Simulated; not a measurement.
## Y-slab (1×1) on PtSe2 (1×1), started at parallel, shifted by (2/3,1/3) (PtSe2 octahedral (1T); facing atoms over hollows or bridges; layers strained to one cell); the local minimum reached from a spacing of 2.9 Å, and another start can end elsewhere

Method: PBE+D3(BJ) (plane waves to 420 eV, PAW). Scalar-relativistic, without spin–orbit coupling. Its k-point mesh 15×15×1, Fermi–Dirac width 0.05 eV. A dipole correction is on.

The gap between facing atomic planes comes out as 1.88 Å. The step of the vacuum level across the stack (top less bottom) is -1.50 eV. The in-plane strain of Y-slab against the same thin slab relaxed alone is +4.6 %, the interaction energy of the frozen layers comes out as -188.3 meV/Å² and the interaction energy without the D3 term at this geometry is -144.3 meV/Å². The work functions of the lower and upper faces is 4.72 and 3.21 eV. The estimate of the barrier from a rigid shift of the sheet's edges comes out as withheld, since binding this strong or this close can mix the sheet's bands with the metal's. The work function of the free Y-slab face is 3.26 eV and the electron barrier by the Schottky–Mott rule, from the layers frozen as in the stack is -1.05 eV.

```
CELL_PARAMETERS angstrom
      3.70673     0.00000     0.00000
     -1.85337     3.21013     0.00000
      0.00000     0.00000    31.95000
ATOMIC_POSITIONS crystal
  Se 0.66667 0.33333 0.29548
  Pt 0.00000 0.00000 0.33672
  Se 0.33333 0.66667 0.38305
  Y  0.00000 0.00000 0.44195
  Y  0.33333 0.66667 0.53267
  Y  0.00000 0.00000 0.61945
  Y  0.33333 0.66667 0.70429
```
